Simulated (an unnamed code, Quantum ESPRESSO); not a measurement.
# MgH2 (P4_2/mnm, 6 atoms in the cell) computed with different codes at matched settings

Zone-centre phonon calculation.

```xyz
6
Lattice="4.5200 0.0000 0.0000 0.0000 4.5200 0.0000 0.0000 0.0000 3.0200" Properties=species:S:1:pos:R:3 pbc="T T T"
Mg     0.0000     0.0000     0.0000
Mg     2.2600     2.2600     1.5100
H      1.3741     1.3741     0.0000
H      3.6341     0.8859     1.5100
H      0.8859     3.6341     1.5100
H      3.1459     3.1459     0.0000
```

Shared settings, as the unnamed code writes them: kpoints.mp_grid.grid = 5 5 7; scf.occupations.method = fermi_dirac; scf.occupations.width = 0.01 eV. Potentials and cutoffs stand in the table.

```tsv
code	model	highest zone-centre frequency, without LO-TO term (cm⁻¹)	cutoff
Quantum ESPRESSO	PBE, GBRV 1.5 ultrasoft (PBE) pseudopotentials	1455	40 Ry
unnamed code	PBE, default PAW files	1461	default
```

The spread over the programs that give each value: highest zone-centre frequency, without LO-TO term within 6.0 cm⁻¹. Most of this comes from the acoustic sum rule imposed on the Quantum ESPRESSO result (dynmat.x, asr = simple): before that correction its highest frequency is 1460 cm⁻¹.

The starting cell has typed, rounded lattice constants, without a prior relaxation at this level.

Keys are those of the unnamed code.
